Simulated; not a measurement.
Most stable of the computed structures of the (001) surface of zinc-blende GaN (a metastable polymorph) against the chemical potentials. Δμ(H) counts from half an H2 molecule at 0 K; Δμ(Ga) runs from -0.87 eV (N-rich) to 0 (Ga-rich), a span set by the bulk's formation energy. Candidates: β2(2x4): two N dimers on top, one in the trench; (2x2) N dimers with one H each; β(2x4): three N dimers (2 Ga–Ga bonds formed); (2x2) full plane of buckled N dimers; (2x4) mixed Ga-N dimer on a full Ga plane. Reservoirs: Ga: alpha gallium, N: ½ N2(g). These are constructed structures in small cells; real faces may alloy, dewet or reconstruct in larger ones, and not all known structures of the face are among them. Slabs of about 10 Å with all that they carry, Fermi-Dirac smearing of 0.025 eV. Bottom of the slabs: anion dimers, one H a dimer. Relaxed from the named starts with such symmetry as they have, on meshes of like density; energies extrapolated to zero smearing; no spin-orbit coupling, no U. Spin-polarised runs, if any, are marked in brackets, and their order is one that fits the cell; the others ran without spin.

Computed with PBE (plane waves to 420 eV, PAW).

```json
[
 {"Δμ(H) (eV)": "-2.0", "Δμ(Ga) = -0.87 eV": "(2x4) mixed Ga-N dimer on a full Ga plane", "Δμ(Ga) = -0.66 eV": "(2x4) mixed Ga-N dimer on a full Ga plane", "Δμ(Ga) = -0.44 eV": "(2x4) mixed Ga-N dimer on a full Ga plane", "Δμ(Ga) = -0.22 eV": "(2x4) mixed Ga-N dimer on a full Ga plane", "Δμ(Ga) = 0.00 eV": "(2x4) mixed Ga-N dimer on a full Ga plane"},
 {"Δμ(H) (eV)": "-1.5", "Δμ(Ga) = -0.87 eV": "?", "Δμ(Ga) = -0.66 eV": "(2x4) mixed Ga-N dimer on a full Ga plane", "Δμ(Ga) = -0.44 eV": "(2x4) mixed Ga-N dimer on a full Ga plane", "Δμ(Ga) = -0.22 eV": "(2x4) mixed Ga-N dimer on a full Ga plane", "Δμ(Ga) = 0.00 eV": "(2x4) mixed Ga-N dimer on a full Ga plane"},
 {"Δμ(H) (eV)": "-1.0", "Δμ(Ga) = -0.87 eV": "?", "Δμ(Ga) = -0.66 eV": "?", "Δμ(Ga) = -0.44 eV": "(2x4) mixed Ga-N dimer on a full Ga plane", "Δμ(Ga) = -0.22 eV": "(2x4) mixed Ga-N dimer on a full Ga plane", "Δμ(Ga) = 0.00 eV": "(2x4) mixed Ga-N dimer on a full Ga plane"},
 {"Δμ(H) (eV)": "-0.5", "Δμ(Ga) = -0.87 eV": "(2x2) N dimers with one H each", "Δμ(Ga) = -0.66 eV": "(2x4) mixed Ga-N dimer on a full Ga plane", "Δμ(Ga) = -0.44 eV": "(2x4) mixed Ga-N dimer on a full Ga plane", "Δμ(Ga) = -0.22 eV": "(2x4) mixed Ga-N dimer on a full Ga plane", "Δμ(Ga) = 0.00 eV": "(2x4) mixed Ga-N dimer on a full Ga plane"},
 {"Δμ(H) (eV)": "0.0", "Δμ(Ga) = -0.87 eV": "(2x2) N dimers with one H each", "Δμ(Ga) = -0.66 eV": "(2x2) N dimers with one H each", "Δμ(Ga) = -0.44 eV": "(2x4) mixed Ga-N dimer on a full Ga plane", "Δμ(Ga) = -0.22 eV": "(2x4) mixed Ga-N dimer on a full Ga plane", "Δμ(Ga) = 0.00 eV": "(2x4) mixed Ga-N dimer on a full Ga plane"}
]
```

### Question
Complete the blanks.

### Answer

- -1.5, Δμ(Ga) = -0.87 eV: (2x4) mixed Ga-N dimer on a full Ga plane
- -1.0, Δμ(Ga) = -0.87 eV: (2x4) mixed Ga-N dimer on a full Ga plane
- -1.0, Δμ(Ga) = -0.66 eV: (2x4) mixed Ga-N dimer on a full Ga plane
